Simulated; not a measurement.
A periodic model of amorphous Hf₁₈O₃₆Ti:

```xyz
55
Lattice="8.9255 0.0000 0.0000 0.0000 8.9255 0.0000 0.0000 0.0000 8.9255" Properties=species:S:1:pos:R:3 pbc="T T T"
Hf     8.8383     5.5737     7.7502
Hf     8.4224     3.8861     1.5450
Hf     2.1573     2.6121     8.1474
Hf     1.2614     6.5959     2.3913
Hf     4.5905     4.1596     1.2615
Hf     2.7555     5.7956     6.1001
Hf     5.6923     6.6327     7.2376
Hf     0.3815     3.4850     4.5663
Hf     7.6850     7.4190     4.7537
Hf     5.9095     1.1113     0.4269
Hf     2.1552     0.6189     5.2504
Hf     5.7924     1.5720     3.9462
Hf     2.7274     1.6750     2.3031
Hf     5.3343     3.5637     7.1208
Hf     8.1104     0.6754     6.8940
Hf     3.0825     8.1745     8.6006
Hf     4.1292     7.5261     3.0169
Hf     8.8638     0.3179     1.7530
O      4.8154     5.2731     8.4964
O      7.4549     3.5425     3.7262
O      6.9973     0.4619     5.2060
O      4.1196     0.1975     1.5031
O      6.5900     1.9191     7.4622
O      7.6763     7.3558     6.9883
O      4.4019     2.4296     8.6435
O      2.6261     3.4467     1.1212
O      0.4241     2.1974     2.3336
O      0.8252     4.7207     3.0348
O      6.9820     4.8403     7.2640
O      4.5876     2.5516     2.5824
O      5.8304     7.2769     4.0754
O      0.3710     3.6243     8.5478
O      1.8068     8.8006     2.9847
O      5.3021     8.2719     8.4767
O      1.7025     6.6438     7.7377
O      2.6658     6.5818     4.1434
O      2.1229     2.3715     4.2185
O      2.8112     0.8504     7.1280
O      8.7680     5.8198     0.8601
O      1.7589     0.8577     0.4773
O      0.5381     8.4341     5.5326
O      3.0643     3.8766     6.8780
O      6.5451     3.4262     0.9788
O      2.9824     6.7878     1.3216
O      4.0611     0.4277     4.2142
O      4.8179     5.3664     5.8104
O      3.8039     7.4281     6.7357
O      4.9577     5.5087     2.6828
O      8.4634     7.5697     2.9322
O      6.8392     0.8491     2.2887
O      0.7498     5.0226     5.8565
O      7.9242     0.3749     8.9171
O      0.5782     2.0532     6.2768
O      5.4713     3.0729     5.1866
Ti     6.0187     4.9856     4.2774
```

The numbers are results of PBE, scalar-relativistic without spin-orbit coupling (plane waves to 420 eV, PAW), not measurements. The usual formal charges leave 4 electrons over, so the level spacing at the Fermi energy parts defect or band states and needn't be the band gap. In the spin-polarised cell the level spacing at the Fermi energy can part levels of unlike spin.

The cell was made by melting and quenching with the CHGNet potential and then relaxed with DFT. O atoms were pushed apart under 1.9 Å during the dynamics, to hinder bonds among them. The hot cell started wider than the set density and was brought back towards it in steps. It is the lowest in DFT energy of 2 quenches. It is a model cell: composition and starting density were chosen by hand, and all elements were melted together. No dispersion term was used. Its density started from a set value of 8.96 and ended at 8.96 g/cm³. The simulated quench (nominally 300 K/ps over its main leg) is rapid and tends to freeze in more defects than a deposited or slowly cooled glass has. One small periodic cell is one sample of the glass; other quenches scatter about these values. The volume was held where the preparation left it, at a PBE pressure of 0.1 GPa. Stress components on the final sampling reach 1.6 GPa. On a 2×2×2 Γ-centred mesh force components of up to 0.25 eV/Å stay, since the relaxation ran on the zone centre alone. Cycles of charging lowered its energy after that relaxation.

Bonds are counted up to Hf-Hf 3.34 Å, Hf-O 2.76 Å, Hf-Ti 3.23 Å, O-O 1.58 Å, O-Ti 2.49 Å, Ti-Ti 3.12 Å. Two cations that share two anions don't count as bonded, nor two that share one unless they lie closer than Hf-Hf 3.25 Å, Hf-Ti 3.15 Å, Ti-Ti 3.04 Å.

Task: Give the coordination numbers, mean bond lengths and angles.

Result: 
The mean coordination of Hf by anions comes out as 6.33 (1 with 5, 11 with 6, 5 with 7, 1 with 8); 1 close contacts or bonds to cations besides and the mean coordination of O is 3.31 (26 with 3, 9 with 4, 1 with 5). The mean coordination of Ti by anions is 5.00 (1 with 5); 1 close contacts or bonds to cations besides and the mean Hf-O bond comes out as 2.160 Å (spread 0.140 Å, 114 counted). The mean O-Ti bond comes out as 2.115 Å (spread 0.124 Å, 5 counted). The bond angle at Hf is mean 102.1°, spread 29.4° and the bond angle at O is mean 112.5°, spread 18.8°. The bond angle at Ti comes out as mean 101.9°, spread 30.5°.

Task: List the pairs of like atoms that count as bonded by the rules above.

Result: There are none by these rules.
